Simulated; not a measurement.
Start of a relaxation of (Si)4/(AlP)14 zinc blende (110) superlattice on Si:

```
CELL_PARAMETERS angstrom
      3.86904     0.00000     0.00000
      0.00000     5.46735     0.00000
      0.00000     0.00000    35.15806
ATOMIC_POSITIONS crystal
  Si 0.00000 0.00000 0.00000
  Si 0.50000 0.25000 0.00000
  Si 0.50000 0.50000 0.05502
  Si 0.00000 0.75000 0.05502
  Si 0.00000 0.00000 0.11005
  Si 0.50000 0.25000 0.11005
  Si 0.50000 0.50000 0.16507
  Si 0.00000 0.75000 0.16507
  Al 0.00000 0.00000 0.22044
  P  0.50000 0.25000 0.22044
  Al 0.50000 0.50000 0.27614
  P  0.00000 0.75000 0.27614
  Al 0.00000 0.00000 0.33185
  P  0.50000 0.25000 0.33185
  Al 0.50000 0.50000 0.38756
  P  0.00000 0.75000 0.38756
  Al 0.00000 0.00000 0.44327
  P  0.50000 0.25000 0.44327
  Al 0.50000 0.50000 0.49897
  P  0.00000 0.75000 0.49897
  Al 0.00000 0.00000 0.55468
  P  0.50000 0.25000 0.55468
  Al 0.50000 0.50000 0.61039
  P  0.00000 0.75000 0.61039
  Al 0.00000 0.00000 0.66610
  P  0.50000 0.25000 0.66610
  Al 0.50000 0.50000 0.72180
  P  0.00000 0.75000 0.72180
  Al 0.00000 0.00000 0.77751
  P  0.50000 0.25000 0.77751
  Al 0.50000 0.50000 0.83322
  P  0.00000 0.75000 0.83322
  Al 0.00000 0.00000 0.88893
  P  0.50000 0.25000 0.88893
  Al 0.50000 0.50000 0.94463
  P  0.00000 0.75000 0.94463
```

Calculation: PBE (plane waves to 420 eV, PAW). Spin–orbit coupling is left out. Its k-point mesh 6×5×1, Fermi–Dirac width 0.01 eV.

Held fixed: cell quantities a, b, angles; free forces relaxed under 0.02 eV/Å.

What does it relax into, and how much energy is released?

The energy falls by 0.179 eV, and the end has space group Pmn2_1, which the start had and the run cannot lower.

```
CELL_PARAMETERS angstrom
      3.86904     0.00000     0.00000
      0.00000     5.46735     0.00000
      0.00000     0.00000    35.14393
ATOMIC_POSITIONS crystal
  Si 0.00000 0.97510 0.00027
  Si 0.50000 0.22328 0.00035
  Si 0.50000 0.46507 0.05598
  Si 0.00000 0.71418 0.05413
  Si 0.00000 0.96507 0.10909
  Si 0.50000 0.21418 0.11094
  Si 0.50000 0.47510 0.16480
  Si 0.00000 0.72328 0.16472
  Al 0.00000 0.99801 0.22008
  P  0.50000 0.25508 0.22064
  Al 0.50000 0.51049 0.27616
  P  0.00000 0.76125 0.27696
  Al 0.00000 0.00917 0.33243
  P  0.50000 0.26062 0.33180
  Al 0.50000 0.50896 0.38760
  P  0.00000 0.76048 0.38796
  Al 0.00000 0.00893 0.44355
  P  0.50000 0.26056 0.44331
  Al 0.50000 0.50891 0.49900
  P  0.00000 0.76046 0.49915
  Al 0.00000 0.00893 0.55477
  P  0.50000 0.26051 0.55466
  Al 0.50000 0.50893 0.61030
  P  0.00000 0.76051 0.61041
  Al 0.00000 0.00891 0.66607
  P  0.50000 0.26046 0.66592
  Al 0.50000 0.50893 0.72153
  P  0.00000 0.76056 0.72176
  Al 0.00000 0.00896 0.77747
  P  0.50000 0.26048 0.77711
  Al 0.50000 0.50917 0.83264
  P  0.00000 0.76062 0.83327
  Al 0.00000 0.01049 0.88891
  P  0.50000 0.26125 0.88811
  Al 0.50000 0.49801 0.94499
  P  0.00000 0.75508 0.94443
```
